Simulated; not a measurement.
**Co3Sn2S2: response to strain**

Take Co$_{3}$Sn$_{2}$S$_{2}$ (space group R-3m, No. 166; a = 5.2922 Å, c = 12.9744 Å (hexagonal axes); ferromagnetic) as the base. Axes: x lies along a and z along c of the hexagonal cell.

Strains are applied to the cell and any free atomic positions relax; under biaxial strain the out-of-plane vector relaxes too.

All numbers come from PBEsol (PAW; 420 eV plane waves; without spin-orbit coupling).

Notes on the quantities. pressure: mean of the normal stresses, compression positive.

```tsv
change	space group	pressure	magnetic state
base	R-3m (No. 166)	0.0 GPa	ferromagnetic
biaxial strain −2.45 %, plane normal [001], relaxed out of plane	R-3m (No. 166)	(withheld)	weakly magnetic (sensitive to the mesh)
biaxial strain −0.86 %, plane normal [001], relaxed out of plane	R-3m (No. 166)	(withheld)	weakly magnetic (sensitive to the mesh)
biaxial strain +0.59 %, plane normal [001], relaxed out of plane	R-3m (No. 166)	-0.9 GPa	ferromagnetic
uniaxial strain ε_xx = +1.25 %	C2/m (No. 12)	(withheld)	ferromagnetic
```

### Question
Complete the table.

### Answer

- biaxial strain −2.45 %, plane normal [001], relaxed out of plane, pressure: 4.4 GPa
- biaxial strain −0.86 %, plane normal [001], relaxed out of plane, pressure: 1.4 GPa
- uniaxial strain ε_xx = +1.25 %, pressure: -1.4 GPa

The magnetic state is the one reached from the starting moments; the real material's order can differ, and small cells can't hold many antiferromagnetic ones. No phonon test of stability was made. The base stays ferromagnetic, with a small total moment of about 0.89 μB per primitive cell (three Co atoms).
